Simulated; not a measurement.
Given:

```yaml
crystal:
  lattice:
    - [0.11322, 3.02296, 3.02296]
    - [3.02296, 0.11322, 3.02296]
    - [3.02296, 3.02296, 0.11322]
  atoms:
    - { symbol: In, position: [0.00270, 0.00270, 0.00270] }
    - { symbol: P, position: [0.24730, 0.24730, 0.24730] }
```

Computed with PBE with spin-orbit coupling, rigid bands (plane waves, PAW). Condition of this run: uniaxial stress along [111] of -5 GPa (compression positive) (the target of the relaxation). Cell: cell and atoms relaxed with PBEsol, then loaded as said.

### Question
What conductivity effective mass do dilute holes have at 300 K, taken from the conductivity averaged over directions?

### Answer
0.46 mₑ. The stress makes the conductivity anisotropic: holes are heavier along [111] than across it.

### Question
And the band gap?

### Answer
0.30 eV at this level; semilocal functionals usually fall short of the measured gap.

Rigid bands, one relaxation time for all states, no polarons. Geometry: cell and atoms relaxed with PBEsol.
